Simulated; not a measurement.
Starting structure for H on the 1x1 (100) surface of rock-salt TiC (cut with top plane C + Ti), one in a 1x1 cell, started at the site 'bridge C-Ti (span 2.2 Å)'.

Host crystal: rock-salt TiC, a metal or without a clear band gap (PBE).

```xyz
9
Lattice="3.0639 0.0000 0.0000 0.0000 3.0639 0.0000 0.0000 0.0000 25.5000" Properties=species:S:1:pos:R:3 pbc="T T T"
C      0.0000     0.0000     9.4610
Ti     1.5320     1.5320     9.5815
C      1.5320     1.5320    11.6665
Ti     0.0000     0.0000    11.6842
C      0.0000     0.0000    13.8335
Ti     1.5320     1.5320    13.8158
C      1.5320     1.5320    16.0390
Ti     0.0000     0.0000    15.9185
H      0.7660     0.7660    17.5590
```

These are PBE (plane waves to 420 eV, PAW) values and carry that method's errors.

Model: 9-atom slab, 6.6 Å thick at the start under the adsorbate (thin: gaps and levels are the slab's own), 10x10x1 mesh, Fermi-Dirac 0.1 eV, dipole correction, 4 atoms held, the rest relaxed; symmetry of the start imposed; no spin, no spin-orbit, no U, no dispersion correction. Held atoms (counted from 1): 1, 2, 3, 4.

Q: Which atoms move most when this structure relaxes, how far, and what energy is gained?

A: the energy falls by 1.50 eV. At the end it is bonded to C. In PBE it is, or lies within 0.03 eV of, the lowest of the starts that converged. Moves over a fifth of the largest (Å, atoms counted from 1):

```csv
atom,Δx,Δy,Δz
H9,0.59,0.59,-0.35
```

Path of the relaxation:

```
step  E − E_final (eV)  largest force component (eV/Å)
----  ----------------  ------------------------------
1                1.502                           1.224
2                1.128                           1.509
3                0.614                           2.065
4                0.126                           1.149
5                0.027                           0.471
6                0.004                           0.168
7                0.001                           0.043
8                0.000                           0.011
```
